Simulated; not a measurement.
System: cubic perovskite BaLiF3. Method: PBE-D3(BJ) (PAW).

Run with plane-wave cutoff 500 eV, scalar-relativistic PAW data made under PBE.

Computed at the level's own relaxed cell.

### Question
Estimate the volume per atom and equilibrium lattice constant a that the calculation returns.

### Answer

* **volume per atom**: 12.77 Å³/atom
* **equilibrium lattice constant a**: 3.997 Å

Note: the relaxation could not lower the start's symmetry, so the cell can be a saddle point above a distorted one.

Spin–orbit coupling is not included.

Cost on a shared machine: around 23 core-seconds (rough).

The program is a first-principles code.
